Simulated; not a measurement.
Pressure series in KMgF3

The reference is KMgF3 in the cubic perovskite structure (space group Pm-3m, No. 221; a = 3.9913 Å).

Cell and atoms are relaxed at each pressure.

Levels (PAW): PBEsol (420 eV, spin-orbit coupling left out); HSE06 (420 eV, no spin-orbit coupling).

Band gaps by level, all at the geometries relaxed with PBEsol:

```json
[
 {"case": "base", "PBEsol": "7.12 eV", "HSE06": "9.54 eV"},
 {"case": "pressure 0.3 GPa", "PBEsol": "7.15 eV", "HSE06": "9.58 eV"},
 {"case": "pressure 0.7 GPa", "PBEsol": "7.18 eV", "HSE06": "9.62 eV"},
 {"case": "pressure 1.5 GPa", "PBEsol": "7.26 eV", "HSE06": "___"},
 {"case": "pressure 3 GPa", "PBEsol": "7.40 eV", "HSE06": "___"},
 {"case": "pressure 5 GPa", "PBEsol": "7.57 eV", "HSE06": "___"},
 {"case": "pressure 7.5 GPa", "PBEsol": "7.77 eV", "HSE06": "___"},
 {"case": "pressure 10 GPa", "PBEsol": "7.96 eV", "HSE06": "10.46 eV"}
]
```

### Question
Complete the table.

### Answer

- pressure 1.5 GPa, HSE06: 9.70 eV
- pressure 3 GPa, HSE06: 9.85 eV
- pressure 5 GPa, HSE06: 10.04 eV
- pressure 7.5 GPa, HSE06: 10.26 eV

Single points use the geometry relaxed with PBEsol. HSE06 gaps are upper bounds (no full band path). Load acts through the strain it causes; cell and atoms are relaxed under it. Whether these cells are dynamically stable was not tested. Competing high-pressure phases were not computed.
